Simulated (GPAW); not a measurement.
# A short convergence ladder for InSb (R3m, 2 atoms in the cell)

```
InSb
1.0
    0.00000     3.23028     3.23028
    3.23028     0.00000     3.23028
    3.23028     3.23028     0.00000
In Sb
1 1
Direct
  0.00447   0.00447   0.00447
  0.25000   0.25000   0.25000
```

Base method: LDA (Perdew-Wang 92), GPAW PAW datasets LDA (gpaw-data 1.0.1) (plane waves; GPAW).

Base settings: mode = pw; ecut = 550 eV; xc = LDA; kpts = 3 3 3; mesh shift (steps) = 0 0 0; occupations.name = fermi-dirac; occupations.width = 0.01 eV; nbands = -4; convergence.density = 1e-05 e/electron; convergence.bands = -2.

**The relaxed cell against the cutoff**

On InSb (F-43m, 2 atoms in the cell): atoms on their sites.

In this ladder: nbands = -6; convergence.bands = default; optimizer = BFGS; fmax = 0.02 eV/Å.

The mesh stays at the base's, so the ladder's end is converged at best in this setting alone.

Only quantities that move along the ladder and can be compared are tabulated.

```csv
ecut,relaxed volume (Å³/atom),relaxation steps
275 eV,31.961,3
330 eV,30.423,4
385 eV,31.812,3
470 eV,33.617,2
550 eV,34.291,2
660 eV,34.454,2
825 eV,34.444,2
1100 eV,34.455,2
```

Coarsest ecut that holds the relaxed volume within 0.034 Å³/atom of the last step, with all finer ones: 660 eV; the step before is off by 0.16 Å³/atom.

At the lowest cutoff the cell relaxes to a volume 7.2 % smaller than at the highest.

On the base run: the starting cell has typed, rounded lattice constants, without a prior relaxation at this level. Its lattice was rescaled by up to half a per cent. One atom was moved a little off its site on purpose. The run gives no clean gap (levels at the Fermi energy touch, overlap or are partly filled at this smearing), which alone does not show that the compound is a metal. Without a gap this mesh is coarse (it stands for a supercell whose shortest vector is 14 Å).
